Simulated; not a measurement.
Consider SnO$_{2}$ in the rutile structure (space group P4_2/mnm, No. 136).

```xyz
6
Lattice="4.7599 0.0000 0.0000 0.0000 4.7599 0.0000 0.0000 0.0000 3.2008" Properties=species:S:1:pos:R:3 pbc="T T T"
Sn     0.0000     0.0000     0.0000
Sn     2.3800     2.3800     1.6004
O      1.4561     1.4561     0.0000
O      3.8361     0.9238     1.6004
O      0.9238     3.8361     1.6004
O      3.3038     3.3038     0.0000
```

Levels (PAW): r2SCAN (500 eV, spin-orbit coupling left out); HSE06 (420 eV, spin-orbit coupling left out).

Its gap is 1.77 eV with r2SCAN and 2.84 eV with HSE06.

Perturbation: cell and atoms relaxed at a pressure of 18 GPa.

With r2SCAN the gap becomes 2.63 eV.

Problem. If the HSE06 correction stayed the same, what would the HSE06 gap be, and what does the HSE06 run give?

Solution. A rigid correction of +1.07 eV gives 3.70 eV. The HSE06 run gives 3.74 eV, so the correction itself changes by +0.04 eV.

Single points use the geometry relaxed with r2SCAN. Load acts through the strain it causes; cell and atoms are relaxed under it. Stability against distortions was not tested. Competing high-pressure phases were not computed.
